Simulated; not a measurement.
A computed series for Au: response to strain

Base system: Au in the fcc (Cu type) structure (space group Fm-3m, No. 225; a = 4.158 Å; relaxed with 0.1 eV smearing). Axes: x, y, z lie along the cube axes.

Strains are applied to the cell and any free atomic positions relax; under biaxial strain the out-of-plane vector relaxes too; under stress the whole cell relaxes.

Calculations: PBE, without spin-orbit coupling, earlier PAW set.

Notes on the quantities. energy relative to the base: free energy F; pressure: mean of the normal stresses, compression positive.

| change | energy relative to the base | space group | volume per atom | pressure |
|---|---|---|---|---|
| base | 0 meV/atom | Fm-3m (No. 225) | 17.97 Å³ | 0.0 GPa |
| biaxial strain +2.67 %, plane normal [001], relaxed out of plane | +3.0 meV/atom | I4/mmm (No. 139) | 18.07 Å³ | -0.6 GPa |
| biaxial strain −0.76 %, plane normal [110], relaxed out of plane | +0.6 meV/atom | Immm (No. 71) | 17.92 Å³ | … |
| biaxial strain +2.61 %, plane normal [111], relaxed out of plane | +6.9 meV/atom | R-3m (No. 166) | … | -1.5 GPa |
| isotropic strain −1.51 % | +17 meV/atom | Fm-3m (No. 225) | 17.17 Å³ | 7.3 GPa |
| isotropic strain +4.17 % | +100 meV/atom | Fm-3m (No. 225) | 20.31 Å³ | -11.8 GPa |
| uniaxial strain ε_xx = +1.12 % | +1.0 meV/atom | I4/mmm (No. 139) | 18.17 Å³ | -1.5 GPa |
| uniaxial strain ε_xx = +5.99 % | … | I4/mmm (No. 139) | 19.05 Å³ | -6.7 GPa |
| uniaxial strain ε_zz = +0.20 % | 0.0 meV/atom | I4/mmm (No. 139) | 18.01 Å³ | -0.3 GPa |
| uniaxial stress, 0.5 GPa compression along x | +0.7 meV/atom | I4/mmm (No. 139) | 17.95 Å³ | – |

What belongs in the blanks?


- biaxial strain −0.76 %, plane normal [110], relaxed out of plane, pressure: 0.4 GPa
- biaxial strain +2.61 %, plane normal [111], relaxed out of plane, volume per atom: 18.25 Å³
- uniaxial strain ε_xx = +5.99 %, energy relative to the base: +27 meV/atom

Stability under load was not tested beyond the relaxation.
